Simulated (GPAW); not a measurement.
## Parameter sweep on Mg14ZnBi (P-6m2, 16 atoms in the cell)

```
Mg14ZnBi
1.0
    6.38564     0.00000     0.00000
   -3.19282     5.53013     0.00000
    0.00000     0.00000    10.40163
Mg Zn Bi
14 1 1
Cartesian
  4.78296   2.76144   0.00000
  3.19282   0.00724   0.00000
  1.60268   2.76144   0.00000
  4.78765   2.76415   5.20082
  3.19282   0.00182   5.20082
  1.59799   2.76415   5.20082
 -1.58230   4.60029   2.50315
  1.58230   4.60029   7.89848
  0.00000   1.85967   2.50315
 -1.58230   4.60029   7.89848
  1.58230   4.60029   2.50315
  0.00000   1.85967   7.89848
  3.19282   1.84337   2.59354
  3.19282   1.84337   7.80809
  0.00000   0.00000   0.00000
  0.00000   0.00000   5.20082
```

Base run A: PBEsol, LCAO dzp, GPAW PAW datasets PBEsol (made by gpaw-setup) run with GPAW, self-consistent single point.

Its settings: mode = lcao; h = 0.2 Å; basis = dzp; xc = PBEsol; kpts = 3 3 2; mesh shift (steps) = 0 0 0; occupations.name = marzari-vanderbilt; occupations.width = 0.1 eV; convergence.density = 1e-05 e/electron; convergence.energy = 1e-05 eV/electron; symmetry.symmorphic = false; symmetry.tolerance = 0.0005; maxiter = 100.

The starting cell comes from a database of computed structures (which also holds hypothetical and non-ambient phases and stackings), without a prior relaxation at this level. Values carry the incompleteness of an atom-centred basis.

ΔF is the free energy per atom less that of run A. Runs B to E change the grid as well as the lattice, and the coarser grid alone (run F) accounts for most of their ΔF. The in-plane grid also jumps from 20 × 20 points in run D to 24 × 24 in run E, so these rows don't give an energy–volume curve: the lower energy of E than of D is no sign that the crystal prefers the larger cell. 

```
run                                       change  ΔF (meV/atom)  largest force (eV/Å)
---  -------------------------------------------  -------------  --------------------
A                                           base           0.00                 0.167
B     lattice scaled by 0.97; h: 0.2 Å → 0.258 Å           40.6                 0.162
C    lattice scaled by 0.985; h: 0.2 Å → 0.258 Å           30.2                 0.166
D    lattice scaled by 1.015; h: 0.2 Å → 0.258 Å           43.9                 0.154
E     lattice scaled by 1.03; h: 0.2 Å → 0.258 Å           42.4                 0.150
F                             h: 0.2 Å → 0.258 Å           31.8                 0.162
```

Run E against A: The free energy rises by 42.4 meV/atom and the largest force goes from 0.167 to 0.150 eV/Å.

Run D against A: The free energy goes up by 43.9 meV/atom and the largest force goes from 0.167 to 0.154 eV/Å.

Run C against A: The free energy rises by 30.2 meV/atom and the largest force hardly changes (0.167 to 0.166 eV/Å).
